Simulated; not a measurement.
**Response to strain in TiO2**

The reference is TiO₂ in the anatase structure (space group I4_1/amd, No. 141).

```yaml
crystal:
  lattice:
    - [-1.88489, 1.88489, 4.77584]
    - [1.88489, -1.88489, 4.77584]
    - [1.88489, 1.88489, -4.77584]
  atoms:
    - { symbol: Ti, position: [0.75000, 0.25000, 0.50000] }
    - { symbol: Ti, position: [0.00000, 0.00000, 0.00000] }
    - { symbol: O, position: [0.54247, 0.04247, 0.50000] }
    - { symbol: O, position: [0.79247, 0.79247, 0.00000] }
    - { symbol: O, position: [0.20753, 0.20753, 0.00000] }
    - { symbol: O, position: [0.95753, 0.45753, 0.50000] }
```

Cartesian axes are those of the cell as printed.

Strains are applied to the cell and any free atomic positions relax.

Computed with PBEsol, scalar-relativistic without spin-orbit coupling.

Candidates:
(a) uniaxial strain ε_xx = +0.60 %
(b) uniaxial strain ε_xx = +3.00 %
(c) uniaxial strain ε_xx = +2.40 %
(d) uniaxial strain ε_xx = +1.20 %
(e) uniaxial strain ε_xx = +1.80 %

Notes on the quantities. energy relative to the base: free energy F.

Problem. Order them by energy relative to the base, lowest first.

Solution. (a) uniaxial strain ε_xx = +0.60 % (+0.4 meV/atom), (d) uniaxial strain ε_xx = +1.20 % (+1.7 meV/atom), (e) uniaxial strain ε_xx = +1.80 % (+3.9 meV/atom), (c) uniaxial strain ε_xx = +2.40 % (+6.7 meV/atom), (b) uniaxial strain ε_xx = +3.00 % (+10 meV/atom)

Whether these cells are dynamically stable was not tested. All final runs are without spin polarisation.
